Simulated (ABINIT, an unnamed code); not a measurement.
An unnamed-code input for a self-consistent single point of CdAu (P-6m2, 2 atoms in the cell) (DFT, PBEsol, plane waves, PAW files made with PBE):

Unnamed-code input:
```yaml
crystal:
  lattice:
    - [3.028523, 0.000000, 0.000000]
    - [-1.514262, 2.622778, 0.000000]
    - [0.000000, 0.000000, 4.509254]
  atoms:
    - { symbol: Cd, position: [0.000000, 0.000000, 0.000000] }
    - { symbol: Au, position: [0.333333, 0.666667, 0.500000] }
kpoints:
  mp_grid: { grid: [8, 8, 5] }
hamiltonian:
  xc: pbesol
  pseudopotentials: { paw: { folder: ./paw }, kind: paw }
scf:
  occupations: { method: fermi_dirac, width: 0.1 }
output:
  forces: true
  eigenvalues: true
  stress: true
```

Translate this input to ABINIT.

One input that does it (others would too):

```
# CdAu, JTH v2.0 PBE PAW
pp_dirpath "./"
pseudos "Cd.GGA_PBE-JTH.xml, Au.GGA_PBE-JTH.xml"
acell 5.7230791915 5.7230791915 8.5212550864
rprim
         1.0000000000    0.0000000761    0.0000000000
        -0.5000000659    0.8660253657    0.0000000000
         0.0000000000    0.0000000000    1.0000000000
natom 2
ntypat 2
znucl 48 79
typat 1 2
xred
         0.0000000000    0.0000000000    0.0000000000
         0.3333333333    0.6666666667    0.5000000000
ecut 26
pawecutdg 52
pawxcdev 0
ixc -116133
occopt 3
tsmear 0.1 eV
nband 17
kptopt 1
ngkpt 8 8 5
nshiftk 1
shiftk 0 0 0
nstep 80
tolvrs 1.0e-11
prtwf 0
prtden 0
enunit 1
```

Basis settings and potentials, where a program has them, do not carry over. This input uses DFT, PBEsol, plane waves, PAW (JTH v2.0 PBE PAW, files made for PBE). Both were run: pressure 2.77 GPa in the unnamed code and 2.59 in ABINIT. The unnamed code's pressure is the one without its finite-basis correction.

On ABINIT: the starting cell comes from a database of computed structures (which also holds hypothetical and non-ambient phases and stackings), without a prior relaxation at this level. For this run, on top of that: lattice scaled by 0.98. The potentials were made for another functional than the one used.

On the unnamed code: the starting cell comes from a database of computed structures (which also holds hypothetical and non-ambient phases and stackings), without a prior relaxation at this level. For this run, on top of that: lattice scaled by 0.98.
